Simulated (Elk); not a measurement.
Elk run on LaS (Fm-3m, 2 atoms in the cell): self-consistent single point.

Level of theory: PBEsol, all-electron FP-LAPW, Elk's shipped species files, APW+lo basis with extra local orbitals (Elk).

```yaml
crystal:
  lattice:
    - [0.00000, 2.95043, 2.95043]
    - [2.95043, 0.00000, 2.95043]
    - [2.95043, 2.95043, 0.00000]
  atoms:
    - { symbol: La, position: [0.00000, 0.00000, 0.00000] }
    - { symbol: S, position: [0.50000, 0.50000, 0.50000] }
```

Reference input (self-consistent single point, DFT, PBEsol, all-electron FP-LAPW, Elk's shipped species files, APW+lo basis with extra local orbitals): xctype = 22; rgkmax = 7.5; swidth = 0.00367493 Ha; ngridk = 5 5 5; tforce = true; gmaxvr = 18 1/bohr; lmaxapw = 10; lmaxo = 8; nxlo = 2; lorbcnd = true; lradstp = 2; nrmtscf = 2. This run's input differs from it in these lines:

```diff
@@ -37,3 +37,3 @@
 swidth
-  0.00367493
+  0.0110248
 
@@ -63,3 +63,3 @@
 ngridk
-  5 5 5
+  19 19 19
```

Log, with long lists cut:

```
│ Self-consistent loop started │
│ Loop number : 1 │
 total energy                :     -8905.32533056
│ Loop number : 2 │
 total energy                :     -8905.23801336
RMS change in Kohn-Sham potential (target) :   0.2150954985     (  0.1000000000E-05)
Absolute change in total energy (target)   :   0.8731719877E-01 (  0.1000000000E-03)
│ Loop number : 3 │
 total energy                :     -8903.22983105
RMS change in Kohn-Sham potential (target) :   0.1860115033     (  0.1000000000E-05)
Absolute change in total energy (target)   :    2.030011616     (  0.1000000000E-03)
│ Loop number : 4 │
   [... lines left out ...]
Absolute change in total energy (target)   :   0.7482440797E-03 (  0.1000000000E-03)
│ Loop number : 13 │
 total energy                :     -8893.14933415
RMS change in Kohn-Sham potential (target) :   0.4328203718E-06 (  0.1000000000E-05)
Absolute change in total energy (target)   :   0.2070839291E-03 (  0.1000000000E-03)
│ Loop number : 14 │
 total energy                :     -8893.14934365
RMS change in Kohn-Sham potential (target) :   0.6708901936E-07 (  0.1000000000E-05)
Absolute change in total energy (target)   :   0.4226439160E-04 (  0.1000000000E-03)
Convergence targets achieved

│ Loop number : 15 │

Energies :
 Fermi                       :     0.338192629871
 total energy                :     -8893.14934115

Density of states at Fermi energy :    29.81920022
 (states/Hartree/unit cell)

Estimated indirect band gap :   0.5820286529E-03
 from k-point    167 to k-point    184
Estimated direct band gap   :   0.2192574075E-01
 at k-point    101

Charges :
 core                        :    56.00000000
 valence                     :    17.00000000
 interstitial                :    3.822330370
 muffin-tins (core leakage)
  species :    1 (La)
   atom    1                 :    54.61476178     (  0.2291541050E-03)
  species :    2 (S)
   atom    1                 :    14.56290785     (  0.7141283084E-04)
 total in muffin-tins        :    69.17766963
   [... lines left out ...]
   total force               :    -0.00000000    0.00000000    0.00000000
   total magnitude           :     0.00000000
 species :    2 (S)
  atom :    1
   Hellmann-Feynman          :    -0.00000000    0.00000000    0.00000000
   IBS                       :     0.00000000   -0.00000000   -0.00000000
   total force               :     0.00000000   -0.00000000   -0.00000000
   total magnitude           :     0.00000000
```

The run converged in 15 iterations. The count includes the last loop, which Elk runs after its targets are met. Against the reference run the free energy drops by 66.9 meV/atom.

The starting cell comes from a database of computed structures (which also holds hypothetical and non-ambient phases and stackings), without a prior relaxation at this level. Its lattice was rescaled by up to half a per cent. Values depend on the basis (sphere radii, cutoffs, local orbitals), which need not be converged. The log's line on a gap gives a spacing of levels on this mesh, which the program prints for metals too.

Cost on one core of a shared machine: roughly 3 min.
